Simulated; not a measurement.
We consider BaBrF (P4/nmm, No. 129, 6 atoms in the cell; start mp-23070), described by G0W0@PBEsol+SOC (plane waves, hard PAW, contour deformation, complete-basis limit, spin–orbit shift from PBEsol).

Run with largest k mesh 6×6×4 (not extrapolated in the mesh).

Cell (relaxed with PBEsol):

BaBrF has the tetragonal space group P4/nmm, origin choice 1 (No. 129), Pearson symbol tP6. Lattice parameters: a = b = 4.4541 Å, c = 7.4000 Å, α = β = γ = 90.00°. Ba on 2c sees 4 F at 2.642 Å and 5 Br at 3.364–3.376 Å and 1 Br at 4.024 Å. Br on 2c is coordinated by 5 Ba at 3.364–3.376 Å and 1 Ba at 4.024 Å. F on 2a sees 4 Ba at 2.642 Å (tetrahedral). (Neighbours: up to the widest gap in distance over summed covalent radii, below 1.35, at either atom; cation-cation and far metal-metal contacts left out.)

Question: Give the computed band gap.

Answer: 
- band gap: 7.10 eV

Note: spin–orbit coupling enters as the shift of the gap found with a semilocal functional.

The computed numbers hold no vibrational or temperature effects.

Computing time: very roughly 4 core-hours.

A start named mp-… is a Materials Project structure, which need not be a measured phase.
